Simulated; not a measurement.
Worked example: self-consistent single point of CaIr2 (R3m, 6 atoms in the cell) in the unnamed code.

Computed with PBEsol, default PAW files made with PBE (plane waves; the unnamed code).

The change in words: lattice scaled by 0.98; kpoints.mp_grid.grid: 8 8 8 → 4 4 4; scf.occupations.width: 0.0073 Ry → 0.0037 Ry. Reference geometry:
```
CELL_PARAMETERS angstrom
      0.00000     3.79002     3.79002
      3.79002     0.00000     3.79002
      3.79002     3.79002     0.00000
ATOMIC_POSITIONS crystal
  Ca 0.25381 0.25381 0.25381
  Ca 0.00000 0.00000 0.00000
  Ir 0.62500 0.62500 0.62500
  Ir 0.12500 0.62500 0.62500
  Ir 0.62500 0.62500 0.12500
  Ir 0.62500 0.12500 0.62500
```

Reference input (self-consistent single point, DFT, PBEsol, plane waves, default PAW files made with PBE): basis.ecutwfc = 30.9 Ry; kpoints.mp_grid.grid = 8 8 8; hamiltonian.xc = pbesol; hamiltonian.pseudopotentials = {kind: paw} (the program's default PAW files); scf.occupations.method = fermi_dirac; scf.occupations.width = 0.0073 Ry. This run's input differs from it in these lines:

Unnamed-code input:
```diff
@@ -2,5 +2,5 @@
   lattice:
-    - [0.000000, 3.790016, 3.790016]
-    - [3.790016, 0.000000, 3.790016]
-    - [3.790016, 3.790016, 0.000000]
+    - [0.000000, 3.714216, 3.714216]
+    - [3.714216, 0.000000, 3.714216]
+    - [3.714216, 3.714216, 0.000000]
   atoms:
@@ -15,3 +15,3 @@
 kpoints:
-  mp_grid: { grid: [8, 8, 8] }
+  mp_grid: { grid: [4, 4, 4] }
 hamiltonian:
@@ -20,3 +20,3 @@
 scf:
-  occupations: { method: fermi_dirac, width: 0.0073 Ry }
+  occupations: { method: fermi_dirac, width: 0.0037 Ry }
 output:
```

The program printed (abridged):

```
SCF iter   1: F=—  HF=-50786.024084 eV  |F-HF|=—  |Δ(HF+E_count)|=         —  Δρ=8.50e-3  dr2=1.20e-1  ethr=1.77e-3  ⟨swp⟩=6.8  Hψ=2541  notcnv=0  defer=7
all-band conjugate gradients solve this SCF's bands
preconditioner: auto → Kerker (q_TF=auto, 2.660 Å⁻¹)
SCF iter   2: F=—  HF=-50786.003616 eV  |F-HF|=—  |Δ(HF+E_count)|=   2.05e-2  Δρ=4.89e-3  dr2=4.97e-2  ethr=1.36e-4  ⟨swp⟩=1.2  Hψ=808  notcnv=0  defer=18
   [... lines left out ...]
SCF iter   5: F=—  HF=-50785.992710 eV  |F-HF|=—  |Δ(HF+E_count)|=   1.44e-4  Δρ=2.63e-4  dr2=1.78e-4  ethr=9.70e-7  ⟨swp⟩=1.7  Hψ=690  notcnv=0  defer=18
SCF iter   6: F=—  HF=-50785.992672 eV  |F-HF|=—  |Δ(HF+E_count)|=   3.85e-5  Δρ=4.42e-5  dr2=4.47e-6  ethr=2.02e-7  ⟨swp⟩=2.0  Hψ=873  notcnv=0  defer=18
SCF iter   7: F=—  HF=-50785.992711 eV  |F-HF|=—  |Δ(HF+E_count)|=   3.91e-5  Δρ=8.81e-6  dr2=9.78e-8  ethr=1.14e-10  ⟨swp⟩=7.9  Hψ=3018  notcnv=0
SCF iter   8: F=-50785.992711 eV  HF=-50785.992711 eV  |F-HF|=7.20e-10  |Δ(HF+E_count)|=   1.36e-8  Δρ=1.27e-6  dr2=1.74e-9  ethr=1.11e-10  ⟨swp⟩=2.0  Hψ=2094  notcnv=0
SCF 1 converged in 8 iterations: F = -50785.992711 eV  dr2 = 1.74e-9
Free energy (F): -50785.992711 eV
Internal energy: -50785.947127 eV  (E = F + TS)
E sigma→0 (E₀):  -50785.969919 eV
Entropy (-TS):   -0.045584 eV (-7.597 meV/atom)
Fermi energy:    17.640104 eV
--- Forces (eV/Å), atoms counted from 1 ---
  atom   1  Ca    -0.19815817    -0.19815817    -0.19815817
  atom   2  Ca     0.05119449     0.05119449     0.05119449
  atom   3  Ir    -0.01015287    -0.01015287    -0.01015287
  atom   4  Ir     0.08482042     0.03614759     0.03614759
  atom   5  Ir     0.03614759     0.03614759     0.08482042
  atom   6  Ir     0.03614759     0.08482042     0.03614759
--- Stress (GPa, compression-positive) ---
        4.696823      -0.012057      -0.012057
       -0.012057       4.696823      -0.012057
       -0.012057      -0.012057       4.696823
  P = ⅓ Tr σ = 4.6968 GPa (46.968 kbar)
  The stress holds the Pulay correction. Without it, at fixed plane waves, as pw.x and ABINIT print it: P = 4.6558 GPa
```

The run converged in 8 iterations. Against the reference run the free energy rises by 15.6 meV/atom, the pressure goes from -6.20 to 4.70 GPa and the largest force goes from 0.286 to 0.343 eV/Å. The rise in free energy doesn't measure the cost of compression: the pressure changes sign between the two cells, so they lie on either side of the equilibrium volume. The narrower smearing shrinks the entropy term -TS from -0.188 to -0.046 eV per cell, a change larger than the whole rise (the internal energy falls), and the k-mesh is coarser too.

The starting cell comes from a database of computed structures (which also holds hypothetical and non-ambient phases and stackings), without a prior relaxation at this level. Its lattice was rescaled by up to half a per cent. One atom was moved a little off its site on purpose, which lowers the symmetry from that of the cubic Laves phase (Fd-3m) to R3m. For this run, on top of that: lattice scaled by 0.98. Spin polarisation is off. With a pressure of about 5 GPa the cell is away from its equilibrium volume at this level. The unnamed code's pressure includes its estimate of the finite-basis (Pulay) stress.
